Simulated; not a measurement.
**A series of runs on Mg6AlCo (Amm2, 8 atoms in the cell)**

```
Mg6AlCo
1.0
    4.85653     0.00000     0.00000
    0.00000     3.00775     5.26470
    0.00000    -3.00775     5.26470
Mg Al Co
6 1 1
Direct
  0.50000   0.66718   0.16636
  0.50000   0.16636   0.66718
  0.00000   0.82818   0.34660
  0.00000   0.34660   0.82818
  0.00000   0.33128   0.33128
  0.00000   0.82466   0.82466
  0.50000   0.16828   0.16828
  0.50000   0.66746   0.66746
```
Moments meant for the start (each program seeds them in its own way; μB, in the order of the atoms Mg Mg Mg Mg Mg Mg Al Co): 0.0 0.0 0.0 0.0 0.0 0.0 0.0 3.0.

Base run A: LDA (PW92), default PAW files made with PBE, self-consistent single point.

Its settings: kpoints.mp_grid.grid = 4 3 3; kpoints.mp_grid.shift = 0.5 0.5 0.5; hamiltonian.xc = lda; hamiltonian.pseudopotentials = {kind: paw} (the program's default PAW files); magnetization.spin_polarized = true; scf.occupations.method = cold; scf.occupations.width = 0.1 eV.

The starting cell comes from a database of computed structures (which also holds hypothetical and non-ambient phases and stackings), without a prior relaxation at this level. The starting moments vanished: the run ended non-magnetic, which need not be the lowest state. The program warned that a starting moment was not kept. In the base run, with a pressure of about -4 GPa the cell is away from its equilibrium volume at this level. The program's pressure includes its estimate of the finite-basis (Pulay) stress. Without a gap this mesh is coarse (it stands for a supercell whose shortest vector is 18 Å).

ΔF is the free energy per atom less that of run A. 

Runs B, C, D sample the zone with one or two k-points, far too few for so small a cell.

Run A gave: pressure (GPa) -4.02; largest force (eV/Å) 0.178; size of the net moment (μB/atom) 0.00; TS (meV/atom) -0.7; k-points 8.

Runs:
- B: kpoints.mp_grid.grid: 4 3 3 → 2 2 2; scf.occupations.width: 0.1 eV → 0.03 eV
- C: kpoints.mp_grid.grid: 4 3 3 → 2 2 2; width narrowed by the program to 0.0363 eV
- D: kpoints.mp_grid.grid: 4 3 3 → 2 2 2; scf.occupations.width: 0.1 eV → 0.3 eV
- E: kpoints.mp_grid.grid: 4 3 3 → 3 3 3; scf.occupations.width: 0.1 eV → 0.03 eV
- F: kpoints.mp_grid.grid: 4 3 3 → 3 3 3
- G: kpoints.mp_grid.grid: 4 3 3 → 3 3 3; scf.occupations.width: 0.1 eV → 0.3 eV
- H: scf.occupations.width: 0.1 eV → 0.03 eV
- I: scf.occupations.width: 0.1 eV → 0.3 eV
- J: kpoints.mp_grid.grid: 4 3 3 → 4 4 4; scf.occupations.width: 0.1 eV → 0.03 eV
- K: kpoints.mp_grid.grid: 4 3 3 → 4 4 4
- L: kpoints.mp_grid.grid: 4 3 3 → 4 4 4; scf.occupations.width: 0.1 eV → 0.3 eV

Q: What does run I change against A?

A: The free energy rises by 2.1 meV/atom, the pressure goes from -4.02 to -3.77 GPa, the largest force goes from 0.178 to 0.166 eV/Å and the size of the net moment goes from 0.00 to 0.08 μB/atom. The two runs ended in different magnetic states, so these changes are not the effect of the smearing width alone.

```
run  ΔF (meV/atom)  pressure (GPa)  largest force (eV/Å)  size of the net moment (μB/atom)  TS (meV/atom)  k-points
---  -------------  --------------  --------------------  --------------------------------  -------------  --------
A             0.00           -4.02                 0.178                              0.00           -0.7         8
B            -26.6           -3.31                 0.227                              0.25            0.0         2
C            -26.6           -3.31                 0.227                              0.25            0.0         2
D            -20.4           -3.31                 0.220                              0.23           -7.3         2
E             0.80           -3.63                 0.151                              0.16           -0.1         8
F             0.76           -3.62                 0.129                              0.16           -0.2         8
G             1.09           -3.65                 0.125                              0.13           -0.6         8
H            -0.38           -4.03                 0.161                              0.00           -0.2         8
I              2.1           -3.77                 0.166                              0.08           -2.8         8
J              5.1           -3.81                 0.173                              0.08           -0.1        12
K              5.5           -3.85                 0.170                              0.07           -1.0        12
L              8.3           -3.78                 0.160                              0.09           -5.3        12
```

Keys are those of the program.
